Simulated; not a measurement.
Start of a relaxation of rock salt SrTe, (001) cell, strained to NaI (held in plane at the lattice of NaI):

```
CELL_PARAMETERS angstrom
      4.61741     0.00000     0.00000
      0.00000     4.61741     0.00000
      0.00000     0.00000     6.85300
ATOMIC_POSITIONS crystal
  Sr 0.00000 0.00000 0.00000
  Te 0.50000 0.50000 0.00000
  Sr 0.50000 0.50000 0.50000
  Te 0.00000 0.00000 0.50000
```

Computed with PBE (plane waves to 420 eV, PAW). No spin–orbit coupling. Its k-point mesh 7×7×5, Fermi–Dirac width 0.01 eV.

Held fixed: cell quantities a, b, angles; free forces relaxed under 0.01 eV/Å.

Task: What does it relax into, and how much energy is released?

Result: The energy falls by 0.004 eV, and the end has space group I4/mmm, which the start had and the run cannot lower.

```
CELL_PARAMETERS angstrom
      4.61741     0.00000     0.00000
      0.00000     4.61741     0.00000
      0.00000     0.00000     6.77385
ATOMIC_POSITIONS crystal
  Sr 0.00000 0.00000 0.00000
  Te 0.50000 0.50000 0.00000
  Sr 0.50000 0.50000 0.50000
  Te 0.00000 0.00000 0.50000
```
